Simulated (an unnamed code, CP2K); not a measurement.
A CP2K input for a self-consistent single point of GaIr (P1, 2 atoms in the cell) (DFT PBEsol, GPW, DZVP-MOLOPT-SR-GTH basis, GTH-PBE potentials (GTH_POTENTIALS)):

```
&GLOBAL
  PROJECT scf
  RUN_TYPE ENERGY_FORCE
  PRINT_LEVEL MEDIUM
&END GLOBAL
&FORCE_EVAL
  METHOD Quickstep
  STRESS_TENSOR ANALYTICAL
  &DFT
    BASIS_SET_FILE_NAME BASIS_MOLOPT
    POTENTIAL_FILE_NAME GTH_POTENTIALS
    &QS
      METHOD GPW
      EPS_DEFAULT 1E-10
    &END QS
    &MGRID
      CUTOFF 600
      REL_CUTOFF 50
      NGRIDS 5
    &END MGRID
    &SCF
      SCF_GUESS ATOMIC
      EPS_SCF 1E-6
      MAX_SCF 100
      ADDED_MOS 6
      &DIAGONALIZATION
        ALGORITHM STANDARD
      &END DIAGONALIZATION
      &MIXING
        METHOD BROYDEN_MIXING
        ALPHA 0.3
        NBUFFER 8
        BETA 1.5
      &END MIXING
      &SMEAR ON
        METHOD GAUSSIAN
        SIGMA [eV] 0.1
      &END SMEAR
    &END SCF
    &KPOINTS
      SCHEME MONKHORST-PACK 9 9 9
    &END KPOINTS
    &XC
      &XC_FUNCTIONAL
        &PBE
          PARAMETRIZATION PBESOL
        &END PBE
      &END XC_FUNCTIONAL
    &END XC
    &PRINT
      &MO
        EIGENVALUES T
        OCCUPATION_NUMBERS T
        NDIGITS 8
        FILENAME mo
        &EACH
          QS_SCF 0
        &END EACH
        ADD_LAST NUMERIC
      &END MO
      &MULLIKEN ON
      &END MULLIKEN
    &END PRINT
  &END DFT
  &SUBSYS
    &CELL
      A 3.02850000 0.00000000 0.00000000
      B 0.00000000 3.02850000 0.00000000
      C 0.00000000 0.00000000 3.02850000
      PERIODIC XYZ
    &END CELL
    &COORD
      Ga      -0.03576961    -0.03279260    -0.03114207
      Ir       1.55001961     1.54704260     1.54539207
    &END COORD
    &KIND Ga
      BASIS_SET DZVP-MOLOPT-SR-GTH-q13
      POTENTIAL GTH-PBE-q13
    &END KIND
    &KIND Ir
      BASIS_SET DZVP-MOLOPT-SR-GTH-q17
      POTENTIAL GTH-PBE-q17
    &END KIND
  &END SUBSYS
  &PRINT
    &FORCES ON
    &END FORCES
    &STRESS_TENSOR ON
    &END STRESS_TENSOR
  &END PRINT
&END FORCE_EVAL
```

Write the same calculation as an input for the unnamed code.

One input that does it (others would too):

Unnamed-code input:
```yaml
crystal:
  lattice:
    - [3.02850000, 0.00000000, 0.00000000]
    - [0.00000000, 3.02850000, 0.00000000]
    - [0.00000000, 0.00000000, 3.02850000]
  atoms:
    - { symbol: Ga, position_ang: [-0.03576961, -0.03279260, -0.03114207] }
    - { symbol: Ir, position_ang: [1.55001961, 1.54704260, 1.54539207] }
basis:
  ecutwfc: 30.9 Ry
kpoints:
  mp_grid:
    grid: [9, 9, 9]
hamiltonian:
  xc: pbesol
  pseudopotentials:
    paw: { folder: ./paw }
    kind: paw
scf:
  occupations:
    method: gaussian
    width: 0.0073 Ry
output:
  forces: true
  eigenvalues: true
  stress: true
```

Basis, cutoffs, solver keys and any potentials are the target program's own. This input uses DFT, PBEsol, plane waves, PAW files made with PBE. The width in Ry is rounded to four decimals.

The starting cell comes from a database of computed structures (which also holds hypothetical and non-ambient phases and stackings), without a prior relaxation at this level. For this run, on top of that: atoms moved at random.
